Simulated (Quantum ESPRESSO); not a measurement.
Output of a Quantum ESPRESSO run (abridged):

```
     Message from routine setup:
     using ibrav=0 with symmetry is DISCOURAGED, use correct ibrav instead
     G-vector sticks info
     --------------------
     sticks:   dense  smooth     PW     G-vecs:    dense   smooth      PW
     Sum        3313    2659    753               184503   132029   20101

     bravais-lattice index     =            0
     lattice parameter (alat)  =      14.1347  a.u.
     unit-cell volume          =    3861.9015 (a.u.)^3
     number of atoms/cell      =           28
     number of atomic types    =            3
     number of electrons       =       200.00
     number of Kohn-Sham states=          120
     kinetic-energy cutoff     =      40.0000  Ry
     charge density cutoff     =     200.0000  Ry
     scf convergence threshold =      1.0E-10
     mixing beta               =       0.7000
     number of iterations used =            8  plain     mixing
     Exchange-correlation= SLA  PZ   NOGX NOGC
                           (   1   1   0   0   0   0   0)

     crystal axes: (cart. coord. in units of alat)
               a(1) = (   1.000000   0.000000   0.000000 )
               a(2) = (   0.000000   1.043498   0.000000 )
               a(3) = (  -0.757797   0.000000   1.310545 )

     reciprocal axes: (cart. coord. in units 2 pi/alat)
               b(1) = (  1.000000 -0.000000  0.578230 )
               b(2) = (  0.000000  0.958315 -0.000000 )
               b(3) = (  0.000000  0.000000  0.763041 )

     ./sn_lda_v1.4.uspp.F.UPF
     Pseudo is Ultrasoft + core correction, Zval = 14.0
     Using radial grid of  891 points,  6 beta functions with:
     Q(r) pseudized with  8 coefficients,  rinner =    1.350   1.350   1.350
                                                       1.350   1.350

     ./s_lda_v1.4.uspp.F.UPF
     Pseudo is Ultrasoft + core correction, Zval =  6.0
     Using radial grid of  907 points,  6 beta functions with:
   [... lines left out ...]
        26        O      tau(  26) = (   0.6278019   0.2987952   0.0013630  )
        27        O      tau(  27) = (   0.2489035   0.2229538   0.6566354  )
        28        O      tau(  28) = (  -0.0067002   0.8205442   0.6539095  )

     number of k points=     8  Gaussian smearing, width (Ry)=  0.0007
                       cart. coord. in units 2pi/alat
        k(    1) = (   0.0000000   0.0000000   0.0000000), wk =   0.2500000
        k(    2) = (   0.0000000   0.0000000  -0.3815207), wk =   0.2500000
        k(    3) = (   0.0000000  -0.4791576   0.0000000), wk =   0.2500000
        k(    4) = (   0.0000000  -0.4791576  -0.3815207), wk =   0.2500000
        k(    5) = (  -0.5000000   0.0000000  -0.2891151), wk =   0.2500000
        k(    6) = (  -0.5000000   0.0000000  -0.6706358), wk =   0.2500000
        k(    7) = (  -0.5000000  -0.4791576  -0.2891151), wk =   0.2500000
        k(    8) = (  -0.5000000  -0.4791576  -0.6706358), wk =   0.2500000

     Dense  grid:   184503 G-vectors     FFT dimensions: (  64,  72, 100)

     Smooth grid:   132029 G-vectors     FFT dimensions: (  60,  60,  90)

     Initial potential from superposition of free atoms

     starting charge     195.9996, renormalised to     200.0000
     Self-consistent Calculation

     iteration #  1     ecut=    40.00 Ry     beta= 0.70
     Davidson diagonalization with overlap
     ethr =  1.00E-02,  avg # of iterations =  3.5

     total energy              =   -1341.35777800 Ry
     estimated scf accuracy    <       5.71020504 Ry

     iteration #  2     ecut=    40.00 Ry     beta= 0.70
     Davidson diagonalization with overlap
     ethr =  2.86E-03,  avg # of iterations =  3.1

     total energy              =   -1342.28485673 Ry
     estimated scf accuracy    <      13.20125495 Ry

     iteration #  3     ecut=    40.00 Ry     beta= 0.70
     Davidson diagonalization with overlap
     ethr =  2.86E-03,  avg # of iterations =  2.6

     total energy              =   -1344.38693260 Ry
     estimated scf accuracy    <       0.33624976 Ry

   [... 11 blocks of this kind left out ...]

     iteration # 15     ecut=    40.00 Ry     beta= 0.70
     Davidson diagonalization with overlap
     ethr =  1.70E-11,  avg # of iterations =  1.8

     total energy              =   -1344.61190287 Ry
     estimated scf accuracy    <          5.9E-09 Ry

     iteration # 16     ecut=    40.00 Ry     beta= 0.70
     Davidson diagonalization with overlap
     ethr =  2.94E-12,  avg # of iterations =  3.6
     End of self-consistent calculation

          k = 0.0000 0.0000 0.0000 ( 16489 PWs)   bands (ev):

   -19.0466 -18.9987 -18.9975 -18.9921 -18.5908 -18.5894 -18.5703 -18.5693
   -18.0029 -18.0010 -17.9406 -17.9396 -17.9293 -17.9287 -17.8784 -17.8780
   -17.8773 -17.8769 -17.8220 -17.8213 -17.8122 -17.8118 -17.7730 -17.7653
   -17.7501 -17.7496 -17.7495 -17.7488 -16.6888 -16.6729 -16.4804 -16.4584
   -16.2822 -16.2712 -16.1511 -16.1435  -9.0161  -8.9787  -8.5766  -8.5233
    -7.6416  -7.5132  -7.2252  -7.1671  -5.6964  -5.6706  -5.4354  -5.2401
    -4.6262  -4.6122  -4.2546  -4.2430  -4.0332  -4.0286  -3.8272  -3.4812
    -3.4377  -3.3102  -3.2543  -2.9286  -2.6807  -2.5979  -2.5516  -2.5338
    -2.0288  -1.8716  -1.7149  -1.6408  -1.5727  -1.5254  -1.4128  -1.3004
    -1.2831  -1.1347  -0.2501  -0.2172  -0.1117  -0.0390   0.0020   0.0196
     0.0452   0.1240   0.1317   0.1942   0.2333   0.2942   0.3205   0.3470
     0.4089   0.4966   0.5970   0.6492   0.8765   0.9959   1.0148   1.0149
     2.2728   2.4640   2.4811   2.6750   5.3745   5.3944   5.4806   5.5520
     5.5826   5.9133   6.1176   6.1718   6.3107   6.4089   6.6614   6.7137
     6.7949   6.8766   7.1493   7.2547   7.4389   7.7402   7.9201   7.9947

          k = 0.0000 0.0000-0.3815 ( 16500 PWs)   bands (ev):

   -19.0272 -19.0272 -18.9908 -18.9908 -18.5831 -18.5831 -18.5763 -18.5763
   -18.0020 -18.0020 -17.9401 -17.9401 -17.9290 -17.9290 -17.8782 -17.8782
   -17.8771 -17.8771 -17.8217 -17.8217 -17.8121 -17.8121 -17.7687 -17.7687
   -17.7509 -17.7509 -17.7484 -17.7484 -16.6812 -16.6812 -16.4690 -16.4690
   -16.2769 -16.2769 -16.1470 -16.1470  -8.9999  -8.9999  -8.5465  -8.5465
    -7.5856  -7.5856  -7.1882  -7.1882  -5.6853  -5.6853  -5.3391  -5.3391
    -4.6259  -4.6259  -4.2470  -4.2470  -4.0282  -4.0282  -3.6641  -3.6641
    -3.4513  -3.4513  -2.9942  -2.9942  -2.6555  -2.6555  -2.5308  -2.5308
    -1.9630  -1.9630  -1.7287  -1.7287  -1.4603  -1.4603  -1.3569  -1.3569
    -1.2301  -1.2301  -0.2096  -0.2096  -0.0823  -0.0823   0.0277   0.0277
     0.0865   0.0865   0.1756   0.1756   0.2615   0.2615   0.3456   0.3456
   [... lines left out ...]
     the Fermi energy is     4.6895 ev
!    total energy              =   -1344.61190287 Ry
   [... lines left out ...]

     convergence has been achieved in  16 iterations

     Forces acting on atoms (cartesian axes, Ry/au):

     atom    1 type  1   force =    -0.01826608   -0.02549429    0.00988479
     atom    2 type  1   force =     0.01826608    0.02549429   -0.00988479
     atom    3 type  1   force =     0.01826608   -0.02549429   -0.00988479
     atom    4 type  1   force =    -0.01826608    0.02549429    0.00988479
     atom    5 type  2   force =     0.03045137   -0.00930810    0.02101882
     atom    6 type  2   force =    -0.03045137    0.00930810   -0.02101882
   [... 17 lines left out ...]
     atom   24 type  3   force =    -0.02000807    0.00716462    0.01432661
     atom   25 type  3   force =    -0.01506802    0.02285904   -0.00753095
     atom   26 type  3   force =     0.01506802   -0.02285904    0.00753095
     atom   27 type  3   force =     0.01506802    0.02285904    0.00753095
     atom   28 type  3   force =    -0.01506802   -0.02285904   -0.00753095

     Total force =     0.166738     Total SCF correction =     0.000014

          total   stress  (Ry/bohr**3)                   (kbar)     P=      -54.15
  -0.00037545   0.00000000  -0.00000058          -55.23        0.00       -0.09
   0.00000000  -0.00041310   0.00000000            0.00      -60.77        0.00
  -0.00000058   0.00000000  -0.00031575           -0.09        0.00      -46.45

   JOB DONE.
```

What input produced this log?

Other spellings and defaults could give the same log, and not every line can be read from it. The input that was run (DFT, LDA (PZ), plane waves, GBRV 1.5 ultrasoft (LDA) pseudopotentials):

```fortran
&control
    calculation = 'scf'
    prefix = 'pwscf'
    outdir = './out'
    pseudo_dir = './'
    tprnfor = .true.
    tstress = .true.
/
&system
    ibrav = 0
    nat = 28
    ntyp = 3
    ecutwfc = 40
    ecutrho = 200
    occupations = 'smearing'
    smearing = 'gauss'
    degauss = 0.000734986
/
&electrons
    conv_thr = 1.0d-10
/
ATOMIC_SPECIES
Sn   118.7100  sn_lda_v1.4.uspp.F.UPF
S     32.0600  s_lda_v1.4.uspp.F.UPF
O     15.9990  o_lda_v1.2.uspp.F.UPF
CELL_PARAMETERS angstrom
   7.4797490000     0.0000000000     0.0000000000
   0.0000000000     7.8051030000     0.0000000000
  -5.6681290000     0.0000000000     9.8025470000
ATOMIC_POSITIONS angstrom
Sn    2.0934948092    5.7902156606    4.0787417812
Sn   -0.2818748092    2.0148873394    5.7238052188
Sn    2.5521896908    1.8876641605    0.8225317188
Sn   -0.7405696908    5.9174388394    8.9800152812
S    -0.7181475595    4.0373456288    2.8159776767
S     2.5297675595    3.7677573712    6.9865693233
S     5.3638320595    0.1347941288    2.0852958233
S    -3.5522120595    7.6703088712    7.7172511767
S    -1.3501441596    5.3123872549    4.8110900676
S     3.1617641596    2.4927157451    4.9914569324
S     5.9958286596    1.4098357549    0.0901834324
S    -4.1842086596    6.3952672451    9.7123635676
O    -0.5986745835    2.6713745528    3.5227413154
O     2.4102945835    5.1337284472    6.2798056846
O     5.2443590835    6.5739260528    1.3785321846
O    -3.4327390835    1.2311769472    8.4240148154
O    -1.3154071074    4.1185967510    5.7834047045
O     3.1270271074    3.6865062490    4.0191422955
O     0.2929626074    0.2160452510    8.9204157955
O     1.5186573926    7.5890577490    0.8821312045
O     0.6675317463    4.6916474133    2.6462955881
O     1.1440882537    3.1134555867    7.1562514119
O     3.9781527537    0.7890959133    2.2549779119
O    -2.1665327537    7.0160070867    7.5475690881
O    -2.8841805697    5.5701898070    9.7923523511
O     4.6958005698    2.2349131930    0.0101946489
O     1.8617360698    1.6676383070    4.9114681489
O    -0.0501160697    6.1374646930    4.8910788511
K_POINTS automatic
2 2 2  0 0 0
```

The starting cell comes from a database of computed structures (which also holds hypothetical and non-ambient phases and stackings), without a prior relaxation at this level. Its lattice was rescaled by a random factor within 2.5 % of one. With a pressure of about -5 GPa the cell is away from its equilibrium volume at this level.
